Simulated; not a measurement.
A stack in vacuum: MgI2 (1×1) on Bi2Se3 (1×1), started at parallel, no shift (MgI2 octahedral (1T); with Se of the lower layer towards I of the upper; facing I atop Se, which symmetry holds and which is mostly a maximum against sliding; layers strained to one cell).

Methods: PBE+D3(BJ) (plane waves to 420 eV, PAW); PBE+D3(BJ) with spin-orbit coupling (plane waves to 420 eV, PAW); HSE06 (plane waves to 420 eV, PAW). Geometries and values that name no level are of the first. Values not marked SOC have no spin–orbit coupling. Its k-point mesh 9×9×1, Fermi–Dirac width 0.01 eV. HSE06 ran on meshes of its own (6×6×1); its edges and gaps are taken over the mesh and over extra points off it, mostly where PBE has its edges. A dipole correction is on.

Q: Predict its spacing, binding, gap and band alignment.

A: 
```
Item                                                                                                                                        Result
---------------------------------------------------------------------------------------------------  ---------------------------------------------
gap between facing atomic planes                                                                                                            3.84 Å
step of the vacuum level across the stack (top less bottom)                                                                               -0.12 eV
in-plane strain of MgI2 against the same sheet relaxed alone                                                                                -0.2 %
interaction energy of the frozen layers                                                                                               -11.0 meV/Å²
interaction energy without the D3 term at this geometry                                                                                +1.5 meV/Å²
PBE gap over the mesh and listed points off it                                                       0.92 eV, indirect (lowest direct gap 1.21 eV)
valence and conduction edges under the vacuum level of the lower face                                                             5.93 and 5.01 eV
HSE06 gap at the same geometry                                                                                                             1.44 eV
PBE+SOC gap at the same geometry                                                                                                           0.41 eV
valence and conduction offsets, upper less lower, from the shift of the potential inside the sheets                             -0.51 and +2.19 eV
pair of offsets from the separate layers' vacuum levels                                                                         -0.38 and +2.32 eV
alignment of the rigid sheets, which mixing between the layers can blur                                                        type I (straddling)
```
